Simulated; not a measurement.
Consider Ta in the bcc (W type) structure (space group Im-3m, No. 229; a = 3.3205 Å; relaxed with 0.1 eV smearing). Axes: x, y, z lie along the cube axes.

The values are results of PBE (PAW, no SOC), not measurements.

Strains are applied to the cell and any free atomic positions relax; under biaxial strain the out-of-plane vector relaxes too.

One change was made to it. Results:

The volume per atom falls by 0.14 Å³ (18.30 Å³ → 18.16 Å³); the energy goes up by 2.7 meV/atom.

Q: Name the change that was made.
A) biaxial strain +0.50 %, plane normal [001], relaxed out of plane
B) biaxial strain −1.00 %, plane normal [001], relaxed out of plane
C) biaxial strain −2.50 %, plane normal [001], relaxed out of plane

A: B, biaxial strain −1.00 %, plane normal [001], relaxed out of plane. For comparison, the energy relative to the base in the other runs: biaxial strain −2.50 %, plane normal [001], relaxed out of plane gives +17 meV/atom; biaxial strain +0.50 %, plane normal [001], relaxed out of plane gives +0.6 meV/atom.

No phonon test of stability was made. All final runs are without spin polarisation.
